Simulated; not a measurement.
Structure of liquid or glassy (it is in mid-quench) Si20B10N30Hf (periodic cell): The frame is taken from the quench, at a set temperature of 2392 K (mean kinetic temperature of the ramp that ends there 2583 K), run with the CHGNet potential and a short-range wall. N atoms were pushed apart under 1.9 Å during the dynamics, to hinder bonds among them. The volume is set by the preparation, not predicted. It is a model cell: composition and starting density were chosen by hand, and all elements were melted together. Formal charges leave 24 electrons over. Levels lie close to the Fermi energy in this frame, and no moments were tried. The stretch lasted under a few ps.

```
HfB10N30Si20
1.0
    9.20574     0.00000     0.00000
    0.00000     9.20574     0.00000
    0.00000     0.00000     9.20574
Si B N Hf
20 10 30 1
Direct
  0.07200   0.94929   0.00593
  0.00216   0.57353   0.88265
  0.09492   0.86693   0.70401
  0.05805   0.17954   0.78417
  0.35597   0.16520   0.74661
  0.19353   0.45962   0.20564
  0.91540   0.54857   0.09460
  0.75117   0.01370   0.46602
  0.69222   0.37365   0.11629
  0.63595   0.11825   0.63618
  0.13253   0.34872   0.50631
  0.38261   0.65885   0.09297
  0.37352   0.92096   0.52585
  0.76826   0.83473   0.15307
  0.00524   0.19873   0.08838
  0.72158   0.54973   0.39833
  0.51153   0.94906   0.00123
  0.45035   0.67068   0.82186
  0.41933   0.22040   0.14881
  0.24504   0.60913   0.68529
  0.84048   0.90558   0.74585
  0.55276   0.97349   0.28014
  0.28478   0.92084   0.26117
  0.72269   0.54961   0.81168
  0.28332   0.56920   0.44166
  0.40450   0.43914   0.99819
  0.79077   0.30895   0.82795
  0.54336   0.27856   0.42829
  0.54466   0.23339   0.89006
  0.64842   0.78421   0.44371
  0.96310   0.01834   0.11051
  0.72477   0.95882   0.67861
  0.44477   0.79560   0.97788
  0.86014   0.46719   0.83230
  0.62483   0.92502   0.13030
  0.65851   0.65975   0.81651
  0.53112   0.88230   0.42377
  0.52874   0.33784   0.99708
  0.70500   0.71575   0.32412
  0.27327   0.98081   0.39327
  0.98036   0.00048   0.79455
  0.62099   0.13449   0.33229
  0.53587   0.08878   0.86887
  0.09250   0.68666   0.77299
  0.82117   0.22876   0.98653
  0.58742   0.41466   0.43903
  0.87572   0.71733   0.05828
  0.07611   0.21191   0.60885
  0.25618   0.61433   0.27158
  0.41871   0.02879   0.17367
  0.10057   0.49483   0.02767
  0.37938   0.76366   0.65753
  0.42521   0.06483   0.62053
  0.35198   0.41812   0.14370
  0.13360   0.33286   0.32313
  0.16790   0.52264   0.52574
  0.98358   0.90488   0.56318
  0.36780   0.49563   0.83435
  0.65123   0.27936   0.77831
  0.80736   0.46249   0.23312
  0.07251   0.09186   0.44432
```

Computed with PBE, scalar-relativistic without spin-orbit coupling (plane waves to 420 eV, PAW). Sampling: the zone centre alone; Fermi-Dirac width 0.1 eV; no spin polarisation. One k-point is coarse where levels lie close to the Fermi energy, as here: forces can move by some tenths of an eV/Å on a denser mesh.

What static pressure (without the ions' kinetic part) does the frame have on this sampling and cutoff?

5.64 GPa

List the forces that the calculation returns.


```json
[
 {"atom": "Si1", "Fx": "5.03", "Fy": "-3.32", "Fz": "-4.21"},
 {"atom": "Si2", "Fx": "2.16", "Fy": "0.02", "Fz": "-1.58"},
 {"atom": "Si3", "Fx": "-0.13", "Fy": "1.45", "Fz": "-0.03"},
 {"atom": "Si4", "Fx": "-0.62", "Fy": "-0.79", "Fz": "4.38"},
 {"atom": "Si5", "Fx": "-1.80", "Fy": "0.85", "Fz": "2.88"},
 {"atom": "Si6", "Fx": "-3.65", "Fy": "-0.56", "Fz": "-1.18"},
 {"atom": "Si7", "Fx": "-1.06", "Fy": "-1.98", "Fz": "4.93"},
 {"atom": "Si8", "Fx": "2.63", "Fy": "0.10", "Fz": "-1.93"},
 {"atom": "Si9", "Fx": "1.40", "Fy": "-3.76", "Fz": "-1.20"},
 {"atom": "Si10", "Fx": "-2.70", "Fy": "1.66", "Fz": "4.68"},
 {"atom": "Si11", "Fx": "0.14", "Fy": "1.40", "Fz": "-1.88"},
 {"atom": "Si12", "Fx": "-0.06", "Fy": "1.16", "Fz": "2.70"},
 {"atom": "Si13", "Fx": "2.36", "Fy": "-2.05", "Fz": "2.57"},
 {"atom": "Si14", "Fx": "4.22", "Fy": "-2.74", "Fz": "2.07"},
 {"atom": "Si15", "Fx": "-1.90", "Fy": "0.49", "Fz": "-1.98"},
 {"atom": "Si16", "Fx": "0.19", "Fy": "-2.45", "Fz": "0.64"},
 {"atom": "Si17", "Fx": "-1.62", "Fy": "7.40", "Fz": "-1.07"},
 {"atom": "Si18", "Fx": "5.18", "Fy": "1.72", "Fz": "-0.17"},
 {"atom": "Si19", "Fx": "0.68", "Fy": "1.76", "Fz": "1.82"},
 {"atom": "Si20", "Fx": "0.37", "Fy": "-0.35", "Fz": "0.20"},
 {"atom": "B21", "Fx": "3.51", "Fy": "3.28", "Fz": "-1.36"},
 {"atom": "B22", "Fx": "-0.54", "Fy": "3.42", "Fz": "-1.12"},
 {"atom": "B23", "Fx": "1.52", "Fy": "0.49", "Fz": "-3.41"},
 {"atom": "B24", "Fx": "7.58", "Fy": "-8.68", "Fz": "-0.50"},
 {"atom": "B25", "Fx": "0.67", "Fy": "2.37", "Fz": "-5.19"},
 {"atom": "B26", "Fx": "0.27", "Fy": "2.17", "Fz": "-1.11"},
 {"atom": "B27", "Fx": "3.04", "Fy": "-0.17", "Fz": "4.35"},
 {"atom": "B28", "Fx": "2.37", "Fy": "-2.37", "Fz": "-3.19"},
 {"atom": "B29", "Fx": "3.14", "Fy": "1.39", "Fz": "-3.25"},
 {"atom": "B30", "Fx": "-0.85", "Fy": "0.36", "Fz": "-0.25"},
 {"atom": "N31", "Fx": "-4.65", "Fy": "1.61", "Fz": "5.96"},
 {"atom": "N32", "Fx": "-1.69", "Fy": "-0.01", "Fz": "-0.49"},
 {"atom": "N33", "Fx": "-3.41", "Fy": "-6.17", "Fz": "-3.13"},
 {"atom": "N34", "Fx": "-2.82", "Fy": "0.03", "Fz": "-1.69"},
 {"atom": "N35", "Fx": "2.16", "Fy": "0.73", "Fz": "3.33"},
 {"atom": "N36", "Fx": "-9.30", "Fy": "8.26", "Fz": "0.11"},
 {"atom": "N37", "Fx": "0.05", "Fy": "0.55", "Fz": "-1.23"},
 {"atom": "N38", "Fx": "-0.44", "Fy": "0.17", "Fz": "2.69"},
 {"atom": "N39", "Fx": "1.79", "Fy": "0.48", "Fz": "-2.54"},
 {"atom": "N40", "Fx": "-3.41", "Fy": "0.75", "Fz": "0.28"},
 {"atom": "N41", "Fx": "-1.16", "Fy": "-2.72", "Fz": "2.62"},
 {"atom": "N42", "Fx": "-1.63", "Fy": "1.00", "Fz": "0.81"},
 {"atom": "N43", "Fx": "-2.77", "Fy": "-5.93", "Fz": "2.88"},
 {"atom": "N44", "Fx": "0.74", "Fy": "-0.46", "Fz": "-0.50"},
 {"atom": "N45", "Fx": "-0.89", "Fy": "3.61", "Fz": "0.98"},
 {"atom": "N46", "Fx": "-0.08", "Fy": "0.93", "Fz": "-0.51"},
 {"atom": "N47", "Fx": "0.63", "Fy": "0.99", "Fz": "-0.91"},
 {"atom": "N48", "Fx": "0.44", "Fy": "3.69", "Fz": "-0.86"},
 {"atom": "N49", "Fx": "0.95", "Fy": "2.06", "Fz": "4.25"},
 {"atom": "N50", "Fx": "-2.69", "Fy": "-0.61", "Fz": "-0.53"},
 {"atom": "N51", "Fx": "-2.95", "Fy": "0.98", "Fz": "1.16"},
 {"atom": "N52", "Fx": "-1.53", "Fy": "-2.85", "Fz": "1.09"},
 {"atom": "N53", "Fx": "2.55", "Fy": "0.67", "Fz": "-1.11"},
 {"atom": "N54", "Fx": "1.50", "Fy": "-5.81", "Fz": "-1.81"},
 {"atom": "N55", "Fx": "-0.95", "Fy": "-2.48", "Fz": "2.31"},
 {"atom": "N56", "Fx": "0.35", "Fy": "1.82", "Fz": "3.75"},
 {"atom": "N57", "Fx": "0.81", "Fy": "0.42", "Fz": "-2.80"},
 {"atom": "N58", "Fx": "-1.25", "Fy": "3.16", "Fz": "-1.68"},
 {"atom": "N59", "Fx": "-0.05", "Fy": "0.02", "Fz": "-4.12"},
 {"atom": "N60", "Fx": "0.92", "Fy": "0.52", "Fz": "-0.33"},
 {"atom": "Hf61", "Fx": "-2.76", "Fy": "-7.69", "Fz": "-4.55"}
]
```
(forces in eV/Å)
